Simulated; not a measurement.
Base system: SrB$_{3}$C$_{3}$ (space group Pm-3n, No. 223; a = 4.843 Å; the carbon–boron clathrate, which has been synthesised at high pressure).

Calculations: PBEsol, PAW, 420 eV (no spin-orbit coupling).

One change was made to it. Results:

The shortest interatomic distance drops by 0.017 Å (1.712 Å → 1.695 Å); the density goes up by 0.14 g/cm³ (4.56 g/cm³ → 4.70 g/cm³).

### Question
Name the change that was made.
A) pressure 7.5 GPa
B) pressure 0.3 GPa
C) pressure 3 GPa
D) pressure 0.7 GPa
E) pressure 1.5 GPa

### Answer
A, pressure 7.5 GPa. For comparison, the shortest interatomic distance in the other runs: pressure 1.5 GPa gives 1.709 Å; pressure 0.3 GPa gives 1.711 Å; pressure 0.7 GPa gives 1.710 Å; pressure 3 GPa gives 1.705 Å.

Load acts through the strain it causes; cell and atoms are relaxed under it. No phonon test of stability was made. Competing high-pressure phases were not computed. All final runs are without spin polarisation.
